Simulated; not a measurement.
## Response to strain in LiF

Take LiF in the rock salt structure (space group Fm-3m, No. 225; a = 4.068 Å) as the base. Axes: x, y, z lie along the cube axes.

Strains are applied to the cell and any free atomic positions relax; under biaxial strain the out-of-plane vector relaxes too.

Calculations: PBE/PAW, spin-orbit coupling left out.

Candidates:
(a) biaxial strain +2.50 %, plane normal [111], relaxed out of plane
(b) biaxial strain −1.67 %, plane normal [111], relaxed out of plane
(c) biaxial strain −2.08 %, plane normal [111], relaxed out of plane
(d) biaxial strain −0.42 %, plane normal [111], relaxed out of plane
(e) biaxial strain −1.25 %, plane normal [111], relaxed out of plane

Q: Order them by out-of-plane strain, lowest first.

A: (a) biaxial strain +2.50 %, plane normal [111], relaxed out of plane (-0.93 %), (d) biaxial strain −0.42 %, plane normal [111], relaxed out of plane (+0.16 %), (e) biaxial strain −1.25 %, plane normal [111], relaxed out of plane (+0.46 %), (b) biaxial strain −1.67 %, plane normal [111], relaxed out of plane (+0.61 %), (c) biaxial strain −2.08 %, plane normal [111], relaxed out of plane (+0.76 %)

No phonon test of stability was made.
